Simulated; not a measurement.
## Pressure series in NaF

Consider NaF in the rock salt structure (space group Fm-3m, No. 225; a = 4.595 Å).

Cell and atoms are relaxed at each pressure.

Computed with Kohn–Sham DFT with the r2SCAN functional, run with PAW and 500 eV plane waves, spin-orbit coupling left out.

```json
[
 {"change": "base", "band gap": "7.28 eV", "width of the top valence band": "0.58 eV", "volume per atom": "12.12 Å³"},
 {"change": "pressure −2 GPa", "band gap": "7.05 eV", "width of the top valence band": "0.55 eV", "volume per atom": "12.63 Å³"},
 {"change": "pressure −1 GPa", "band gap": "7.17 eV", "width of the top valence band": "0.57 eV", "volume per atom": "12.36 Å³"},
 {"change": "pressure 0.9 GPa", "band gap": "7.38 eV", "width of the top valence band": "0.60 eV", "volume per atom": "11.93 Å³"},
 {"change": "pressure 2.1 GPa", "band gap": "7.49 eV", "width of the top valence band": "0.62 eV", "volume per atom": "11.70 Å³"},
 {"change": "pressure 4.5 GPa", "band gap": "7.71 eV", "width of the top valence band": "0.65 eV", "volume per atom": "11.30 Å³"},
 {"change": "pressure 9 GPa", "band gap": "8.06 eV", "width of the top valence band": "0.70 eV", "volume per atom": "10.71 Å³"},
 {"change": "pressure 15 GPa", "band gap": "8.46 eV", "width of the top valence band": "0.77 eV", "volume per atom": "10.12 Å³"},
 {"change": "pressure 22.5 GPa", "band gap": "8.89 eV", "width of the top valence band": "0.84 eV", "volume per atom": "9.56 Å³"},
 {"change": "pressure 30 GPa", "band gap": "9.26 eV", "width of the top valence band": "0.90 eV", "volume per atom": "9.13 Å³"}
]
```

Load acts through the strain it causes; cell and atoms are relaxed under it. Stability against distortions was not tested. No other phases were tried under pressure.
